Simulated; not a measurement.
Defect migration in ZnF2 (P4_2/mnm): Zn vacancy, charge state -2. Method: PBE, PAW (plane waves to 420 eV).

Settings: 72 host sites, the relaxed PBE lattice, the Γ point alone, smearing 0.01 eV, spin-restricted, no image-charge correction. Static, classical nuclei. The charge state is imposed; whether it is stable for some Fermi level was not computed. Forms of the defect that were not tried may lie lower.

Barriers: single points on a 2×2×2 k-point mesh shifted by half a step at the bands' geometries.

The step: a nearby Zn atom hops onto the vacant site. Atoms about the jump, Cartesian Å from the middle of the jump, before and after:

| atom | x0 | y0 | z0 | x1 | y1 | z1 |
|---|---|---|---|---|---|---|
| Zn1 | 0.00 | 0.00 | 1.51 | 0.00 | 0.00 | -1.51 |
| F2 | 1.03 | 1.02 | 0.20 | 1.03 | 1.02 | -0.20 |
| F3 | -1.03 | -1.02 | 0.20 | -1.03 | -1.03 | -0.20 |
| F4 | -1.55 | 1.55 | -1.59 | -1.49 | 1.49 | -1.61 |
| F5 | -1.49 | 1.49 | 1.61 | -1.55 | 1.55 | 1.59 |
| F6 | 1.55 | -1.55 | -1.59 | 1.49 | -1.49 | -1.61 |
| Zn7 | -2.36 | 2.36 | -0.03 | -2.36 | 2.36 | 0.02 |
| F8 | 1.02 | 1.03 | -3.37 | 0.93 | 0.93 | -3.18 |
| F9 | -1.03 | -1.03 | -3.37 | -0.93 | -0.93 | -3.18 |
| F10 | 1.49 | -1.49 | 1.61 | 1.55 | -1.55 | 1.59 |
| F11 | -0.93 | 3.88 | 0.01 | -0.93 | 3.88 | -0.01 |
| F12 | -3.87 | 0.93 | 0.01 | -3.87 | 0.93 | -0.01 |
| Zn13 | 2.38 | 2.38 | 0.00 | 2.38 | 2.38 | -0.01 |
| Zn14 | -2.38 | -2.38 | 0.00 | -2.38 | -2.38 | -0.01 |

Q: Predict the transition state.

A: 
| atom | x | y | z |
|---|---|---|---|
| Zn1 | -0.40 | 0.40 | -0.41 |
| F2 | 1.30 | 0.95 | 0.05 |
| F3 | -0.94 | -1.30 | 0.04 |
| F4 | -1.53 | 1.53 | -1.52 |
| F5 | -1.49 | 1.49 | 1.30 |
| F6 | 1.50 | -1.49 | -1.57 |
| Zn7 | -2.57 | 2.57 | -0.01 |
| F8 | 0.96 | 1.01 | -3.23 |
| F9 | -1.01 | -0.96 | -3.23 |
| F10 | 1.53 | -1.53 | 1.64 |
| F11 | -0.97 | 3.89 | -0.02 |
| F12 | -3.89 | 0.97 | -0.02 |
| Zn13 | 2.50 | 2.46 | 0.01 |
| Zn14 | -2.46 | -2.50 | 0.01 |
It lies 0.88 eV above the start and 0.88 eV above the end. The saddle point's order was not checked, and it lies on a symmetry element of the cell, where a band can be held. Symmetry-equivalent saddle points exist between the same ends.
